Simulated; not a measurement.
A 65-atom cell of Cu interstitial in graphite, charge 0, off equilibrium (a step of a relaxation). Calculation: PBE-D3(BJ), PAW (plane waves to 420 eV). 3×3×4 Γ-centred k-points, no spin polarisation. The relaxation began from host sites, with small random moves. Other starts of this defect can end lower.

```
65
Lattice="9.860 0.000 0.000 -4.930 8.539 0.000 0.000 0.000 6.750" Properties=species:S:1:pos:R:3 pbc="T T T"
C     -0.005     0.031     1.738
C     -0.035     0.036     5.096
C      0.005     1.418     1.628
C      1.206     0.725     5.114
C     -1.254     2.087     1.717
C     -1.260     2.100     5.021
C     -1.210     3.521     1.646
C      0.030     2.795     5.056
C     -2.463     4.272     1.696
C     -2.468     4.271     5.071
C     -2.457     5.690     1.684
C     -1.240     4.981     5.068
C     -3.692     6.411     1.686
C     -3.690     6.407     5.065
C     -3.701     7.853     1.633
C     -2.463     7.109     5.057
C      2.491    -0.053     1.695
C      2.475    -0.011     5.120
C      2.517     1.439     1.662
C      3.700     0.703     5.061
C      1.256     2.163     1.735
C      1.256     2.111     5.012
C      1.186     3.520     1.689
C      2.420     2.832     5.100
C      0.004     4.254     1.745
C     -0.009     4.231     5.107
C     -0.005     5.696     1.681
C      1.225     4.981     5.067
C     -1.224     6.407     1.688
C     -1.236     6.396     5.064
C     -1.239     7.824     1.683
C      0.007     7.118     5.067
C      4.938     0.004     1.690
C      4.934     0.007     5.058
C      4.929     1.416     1.692
C      6.167     0.708     5.055
C      3.692     2.133     1.695
C      3.690     2.139     5.060
C      3.702     3.565     1.689
C      4.921     2.846     5.065
C      2.462     4.277     1.692
C      2.471     4.266     5.056
C      2.466     5.685     1.683
C      3.693     4.988     5.060
C      1.227     6.398     1.683
C      1.236     6.405     5.054
C      1.234     7.834     1.682
C      2.461     7.108     5.061
C      7.445     0.010     1.718
C      7.452     0.002     5.079
C      7.440     1.439     1.651
C      8.618     0.753     5.104
C      6.160     2.135     1.696
C      6.157     2.133     5.056
C      6.167     3.552     1.683
C      7.454     2.850     5.054
C      4.938     4.273     1.685
C      4.925     4.263     5.066
C      4.933     5.685     1.683
C      6.167     4.984     5.055
C      3.701     6.408     1.694
C      3.706     6.405     5.062
C      3.689     7.771     1.706
C      4.931     7.145     5.114
Cu     0.023     1.459     6.492
```

Which atoms (counted from 1) feel the largest forces, and how much energy is released by the end of this relaxation?


```
atom     Fx     Fy     Fz  size (eV/Å)
----  -----  -----  -----  -----------
C51   -3.88  -2.23   0.95         4.58
C5     2.74   3.56  -0.87         4.57
C23    3.19   3.16   0.70         4.54
C56   -4.36   0.20  -0.05         4.36
C4     2.95  -2.60  -1.51         4.22
C63    1.27   3.88   0.42         4.11
```
Relaxation lowers the energy by 3.12 eV.
